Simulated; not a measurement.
Consider this model of amorphous silicon carbide (Si$_{60}$C$_{36}$). The frame is taken from the quench, at a set temperature of 300 K (mean kinetic temperature of the stretch 396 K), run with the CHGNet potential and a short-range wall. The volume is set by the preparation, not predicted. It is a model cell: composition and starting density were chosen by hand, and all elements were melted together. Levels lie close to the Fermi energy in this frame, and no moments were tried. The stretch lasted under a few ps.

```
C3Si5
1.0
   10.62677     0.00000     0.00000
    0.00000    10.62677     0.00000
    0.00000     0.00000    10.62677
Si C
60 36
Direct
  0.35219   0.76542   0.26991
  0.28082   0.49491   0.05656
  0.88781   0.47408   0.01119
  0.49503   0.68116   0.81856
  0.32188   0.30186   0.48991
  0.54735   0.16458   0.93513
  0.10146   0.33922   0.21085
  0.90631   0.65937   0.16684
  0.23260   0.08751   0.03811
  0.42951   0.11813   0.57544
  0.18964   0.80305   0.55151
  0.94419   0.19882   0.15471
  0.74775   0.60369   0.87456
  0.93930   0.74071   0.54993
  0.54367   0.72467   0.09325
  0.55480   0.87951   0.63378
  0.93096   0.15633   0.92923
  0.04546   0.94704   0.04379
  0.13928   0.21027   0.87816
  0.38784   0.94695   0.77293
  0.34569   0.29856   0.25725
  0.37214   0.28875   0.01328
  0.86734   0.94521   0.76418
  0.34642   0.89764   0.44467
  0.13082   0.08606   0.23956
  0.16458   0.29356   0.65029
  0.61430   0.65913   0.30095
  0.04983   0.79741   0.24548
  0.23554   0.71329   0.06722
  0.04189   0.00520   0.42151
  0.86338   0.49579   0.43494
  0.46701   0.41919   0.61090
  0.06111   0.04433   0.63656
  0.68766   0.64201   0.59027
  0.84086   0.90063   0.38549
  0.41679   0.61455   0.53247
  0.90207   0.26920   0.69288
  0.64759   0.41788   0.08830
  0.68121   0.08185   0.10093
  0.10368   0.25713   0.42041
  0.23211   0.60105   0.75441
  0.77966   0.83902   0.16870
  0.41835   0.97113   0.05910
  0.37779   0.08918   0.27783
  0.22315   0.81368   0.81470
  0.63993   0.30091   0.54373
  0.16039   0.52095   0.48984
  0.74510   0.28116   0.85648
  0.65136   0.89870   0.88566
  0.39992   0.48315   0.86762
  0.08745   0.42731   0.93543
  0.93991   0.51486   0.67872
  0.59459   0.96362   0.31632
  0.01616   0.70568   0.87354
  0.87175   0.43723   0.23826
  0.89957   0.21856   0.46807
  0.44213   0.49073   0.23764
  0.71916   0.05542   0.60087
  0.13383   0.55381   0.26805
  0.57956   0.33313   0.32855
  0.72203   0.03370   0.42477
  0.61855   0.81443   0.22648
  0.52819   0.70205   0.64002
  0.89716   0.97832   0.94614
  0.06795   0.54753   0.80146
  0.52786   0.05902   0.17643
  0.49830   0.98811   0.90720
  0.24490   0.63894   0.57415
  0.04874   0.82687   0.43254
  0.31230   0.08569   0.70036
  0.44473   0.63080   0.36111
  0.71623   0.32761   0.22392
  0.49033   0.36612   0.77452
  0.38763   0.80114   0.09454
  0.19172   0.70963   0.23480
  0.72780   0.43118   0.94000
  0.45459   0.01702   0.42610
  0.58589   0.55845   0.15607
  0.09984   0.87662   0.69672
  0.62611   0.71896   0.93181
  0.78838   0.13239   0.35703
  0.76954   0.94796   0.02242
  0.81873   0.35497   0.54323
  0.70520   0.91186   0.71310
  0.88721   0.65084   0.98555
  0.18786   0.13950   0.72176
  0.73553   0.62228   0.41857
  0.98792   0.56734   0.52771
  0.77503   0.17839   0.22439
  0.89065   0.09623   0.65767
  0.97345   0.80716   0.71283
  0.58213   0.25245   0.78275
  0.12375   0.80146   0.96042
  0.58157   0.18123   0.65693
  0.78255   0.75105   0.48081
  0.78347   0.57571   0.70590
```

All values below come from PBE, scalar-relativistic without spin-orbit coupling (plane waves to 420 eV, PAW). Sampling: one k-point at (1/4, 1/4, 1/4); Fermi-Dirac width 0.05 eV; no spin polarisation. One k-point is coarse where levels lie close to the Fermi energy, as here: forces can move by some tenths of an eV/Å on a denser mesh.

What static pressure (without the ions' kinetic part) does the frame have on this sampling and cutoff?

4.35 GPa

What forces act on the atoms?


| atom | Fx | Fy | Fz |
|---|---|---|---|
| Si1 | 0.07 | -0.27 | 1.63 |
| Si2 | -0.90 | 0.11 | -0.39 |
| Si3 | 0.61 | -0.71 | 0.64 |
| Si4 | -0.33 | -0.08 | -0.83 |
| Si5 | 0.27 | -0.09 | 0.00 |
| Si6 | -0.97 | -0.62 | 0.15 |
| Si7 | 0.94 | 0.36 | 0.30 |
| Si8 | -1.22 | 0.07 | -0.73 |
| Si9 | -0.88 | 0.11 | 0.18 |
| Si10 | 0.11 | 0.86 | -0.04 |
| Si11 | -0.96 | 0.63 | -0.41 |
| Si12 | 0.02 | -0.81 | -0.79 |
| Si13 | -0.17 | 0.04 | 0.39 |
| Si14 | 0.69 | -0.81 | 0.03 |
| Si15 | 0.55 | -0.76 | -2.16 |
| Si16 | -1.10 | -1.33 | -0.09 |
| Si17 | -0.96 | 0.49 | 1.43 |
| Si18 | 0.75 | -1.31 | -0.22 |
| Si19 | -0.35 | 0.16 | 0.45 |
| Si20 | 0.57 | 0.84 | 0.34 |
| Si21 | -0.55 | 0.42 | -0.16 |
| Si22 | 0.79 | -0.70 | 0.92 |
| Si23 | 0.35 | -1.70 | 0.35 |
| Si24 | -1.17 | -1.41 | -0.58 |
| Si25 | -0.02 | 0.31 | -0.29 |
| Si26 | -0.83 | 2.10 | -1.13 |
| Si27 | -0.17 | -1.72 | 1.65 |
| Si28 | -0.41 | 1.50 | 1.21 |
| Si29 | 0.00 | 0.20 | -1.65 |
| Si30 | -0.25 | -0.53 | 0.03 |
| Si31 | -1.05 | -0.16 | 1.26 |
| Si32 | 0.35 | 0.21 | -0.17 |
| Si33 | 1.90 | -0.57 | 0.06 |
| Si34 | -0.77 | 1.20 | -0.50 |
| Si35 | -0.54 | -0.04 | 0.00 |
| Si36 | -0.26 | 0.59 | 0.64 |
| Si37 | -0.26 | 2.42 | 1.10 |
| Si38 | -0.76 | -1.00 | -0.20 |
| Si39 | 0.21 | 1.88 | -0.26 |
| Si40 | 0.51 | 0.40 | -0.11 |
| Si41 | 0.02 | -0.95 | -0.78 |
| Si42 | 1.11 | 0.43 | 0.18 |
| Si43 | 0.26 | -0.38 | 0.28 |
| Si44 | 1.10 | 0.11 | -0.08 |
| Si45 | 0.08 | 1.18 | 0.11 |
| Si46 | 0.69 | 1.96 | -1.61 |
| Si47 | -2.08 | -1.26 | -1.08 |
| Si48 | 1.29 | 0.37 | -0.62 |
| Si49 | -0.36 | -0.88 | 1.04 |
| Si50 | -0.04 | 0.31 | -0.89 |
| Si51 | 1.00 | 0.12 | -0.61 |
| Si52 | -0.02 | -0.69 | 2.07 |
| Si53 | -1.71 | 0.79 | 0.62 |
| Si54 | -2.81 | -1.58 | -0.72 |
| Si55 | 0.10 | -0.43 | -2.19 |
| Si56 | -0.60 | -0.29 | -1.99 |
| Si57 | -0.02 | 1.15 | 1.22 |
| Si58 | -1.38 | -0.10 | 1.94 |
| Si59 | -0.15 | -1.24 | 0.35 |
| Si60 | -0.56 | -0.78 | 1.42 |
| C61 | 0.06 | -0.62 | -1.92 |
| C62 | 0.02 | -0.61 | 0.83 |
| C63 | 0.72 | -0.39 | 0.16 |
| C64 | -1.09 | 0.36 | -0.21 |
| C65 | 0.12 | 0.27 | -0.07 |
| C66 | -0.71 | -1.38 | 0.78 |
| C67 | 0.96 | 0.73 | -0.10 |
| C68 | 1.57 | 0.14 | 1.39 |
| C69 | 0.52 | -0.80 | -0.18 |
| C70 | 0.24 | -0.59 | -0.37 |
| C71 | 0.23 | 0.25 | -1.58 |
| C72 | 1.00 | -1.08 | -0.51 |
| C73 | 0.55 | -0.52 | -0.02 |
| C74 | -0.09 | -0.65 | 0.78 |
| C75 | 1.28 | 0.18 | -0.58 |
| C76 | 1.33 | 0.74 | 0.08 |
| C77 | 0.91 | 1.76 | 0.47 |
| C78 | -0.97 | 1.83 | 0.09 |
| C79 | 0.99 | -0.08 | -0.89 |
| C80 | -0.88 | 1.56 | -1.41 |
| C81 | -0.11 | 1.07 | 0.54 |
| C82 | 0.23 | 0.08 | -0.68 |
| C83 | -0.75 | -1.63 | -0.13 |
| C84 | 0.47 | 1.23 | 1.48 |
| C85 | 0.34 | -0.77 | -0.79 |
| C86 | 0.40 | -1.00 | -0.31 |
| C87 | 0.47 | -0.18 | 1.19 |
| C88 | 1.16 | 0.45 | -0.86 |
| C89 | -0.16 | 1.06 | 0.16 |
| C90 | -0.12 | -0.17 | -0.22 |
| C91 | 0.05 | 0.36 | 0.82 |
| C92 | -1.68 | 0.57 | -0.46 |
| C93 | 1.40 | 0.54 | 1.05 |
| C94 | 1.65 | -1.37 | -1.02 |
| C95 | -0.40 | 0.22 | -0.62 |
| C96 | 0.53 | 0.28 | 2.39 |
(forces in eV/Å)
